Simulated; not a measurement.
# (GaP)2/(AlAs)6 wurtzite (10-10) superlattice on AlAs (GaP and AlAs held in this type, which need not be the stable form)

A (10-10) superlattice of 2 layers of GaP and 6 of AlAs (both in the wurtzite type), in-plane lattice that of AlAs; the cell holds Ga4P4Al12As12 (GaP and AlAs held in this type, which need not be the stable form).

These are PBE (plane waves to 420 eV, PAW) values and carry that method's errors. Spin–orbit coupling is left out; PBE gaps are too small against experiment. Its k-point mesh 6×4×1, Fermi–Dirac width 0.01 eV.

The period comes out as 27.58 Å and the in-plane lattice vector is 4.042 Å. The strain of bulk GaP held on this lattice, in plane and along the normal comes out as +4.12 and +3.86 %, then -1.83 % and the PBE gap of the superlattice over the mesh and listed points off it comes out as 1.36 eV.

```
CELL_PARAMETERS angstrom
      4.04208     0.00000     0.00000
      0.00000     6.64291     0.00000
      0.00000     0.00000    27.58262
ATOMIC_POSITIONS crystal
  Ga 0.00000 0.01047 0.00043
  P  0.00000 0.37951 0.00002
  Ga 0.50000 0.50865 0.03866
  P  0.50000 0.88047 0.03851
  Ga 0.50000 0.00865 0.11954
  P  0.50000 0.38047 0.11969
  Ga 0.00000 0.51047 0.15777
  P  0.00000 0.87951 0.15818
  Al 0.00000 0.99682 0.23987
  As 0.00000 0.37318 0.24165
  Al 0.50000 0.49886 0.28365
  As 0.50000 0.87339 0.28262
  Al 0.50000 0.99849 0.36736
  As 0.50000 0.37288 0.36813
  Al 0.00000 0.49854 0.41026
  As 0.00000 0.87303 0.40968
  Al 0.00000 0.99866 0.49431
  As 0.00000 0.37315 0.49481
  Al 0.50000 0.49870 0.53702
  As 0.50000 0.87320 0.53659
  Al 0.50000 0.99870 0.62118
  As 0.50000 0.37320 0.62161
  Al 0.00000 0.49866 0.66389
  As 0.00000 0.87315 0.66339
  Al 0.00000 0.99854 0.74794
  As 0.00000 0.37303 0.74852
  Al 0.50000 0.49849 0.79084
  As 0.50000 0.87288 0.79007
  Al 0.50000 0.99886 0.87454
  As 0.50000 0.37339 0.87557
  Al 0.00000 0.49682 0.91833
  As 0.00000 0.87318 0.91655
```
